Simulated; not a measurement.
A computed series for TiC: response to strain

The parent structure is TiC in the rock salt structure (space group Fm-3m, No. 225; a = 4.3327 Å; relaxed with 0.1 eV smearing). Axes: x, y, z lie along the cube axes.

Strains are applied to the cell and any free atomic positions relax; under biaxial strain the out-of-plane vector relaxes too.

Levels (PAW, earlier PAW set): PBE (420 eV, no spin-orbit coupling); PBEsol (420 eV, no spin-orbit coupling).

The base cell above is that of PBE; each level relaxes its own structures.

Notes on the quantities. pressure: mean of the normal stresses, compression positive.

| case | pressure, PBE | pressure, PBEsol |
|---|---|---|
| biaxial strain +0.21 %, plane normal [001], relaxed out of plane | -0.8 GPa | -0.9 GPa |
| biaxial strain −2.80 %, plane normal [110], relaxed out of plane | 11.4 GPa | 12.0 GPa |
| biaxial strain −1.78 %, plane normal [111], relaxed out of plane | 6.8 GPa | 7.1 GPa |
| isotropic strain −5.76 % | 63.5 GPa | 67.7 GPa |
| isotropic strain −1.24 % | 10.1 GPa | 10.8 GPa |
| isotropic strain +1.33 % | -9.2 GPa | -9.8 GPa |
| isotropic strain +1.45 % | -9.9 GPa | -10.6 GPa |
| isotropic strain +5.04 % | -27.3 GPa | -29.3 GPa |
| uniaxial strain ε_xx = −0.92 % | 2.4 GPa | 2.6 GPa |
| uniaxial strain ε_xx = −0.83 % | 2.2 GPa | 2.3 GPa |
| uniaxial strain ε_zz = −1.73 % | 4.7 GPa | 5.0 GPa |
| uniaxial strain ε_zz = −0.92 % | 2.4 GPa | 2.6 GPa |

The two levels differ by at most about 4.2 GPa. Near ties aside, they put the cases in the same order.

Stability against distortions was not tested. All final runs are without spin polarisation.
